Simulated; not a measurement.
Take Ag$_{5}$Pb$_{2}$O$_{6}$ (space group P-31m, No. 162; a = 5.915 Å, c = 6.426 Å) as the base. Axes: x lies along a and z along c of the hexagonal cell.

Computed with PBEsol (PAW, spin-orbit coupling left out).

For the base:

| Quantity | Result |
|---|---|
| Shortest interatomic distance | 2.099 Å |
| Pressure | 0.0 GPa |

The change: a pure shear with ε_xz = ε_zx = -0.0316, atoms relaxed at fixed cell.

**Question.** Predict the new largest internal atomic displacement.

**Answer.** The largest internal atomic displacement amounts to 0.068 Å.

**Question.** Estimate the effect on the energy relative to the base.

**Answer.** The energy increases by 1.7 meV/atom.

**Question.** Predict the new shortest interatomic distance.

**Answer.** The shortest interatomic distance decreases by 0.005 Å (2.099 Å → 2.094 Å).

**Question.** What does the calculation give for the pressure after the change?

**Answer.** The pressure (mean of the normal stresses, compression positive) stays 0.0 GPa.

Without a gap, meshes like the base's 8×8×6 leave anisotropic stresses uncertain by several tenths of a GPa, and small strain energies with them. The cells carry an imposed strain or load. No phonon test of stability was made. No Hubbard U is applied, and correlation can decide whether such a compound is a metal. The final runs are not spin-polarised. An odd electron count without spin: Ag5Pb2O6.
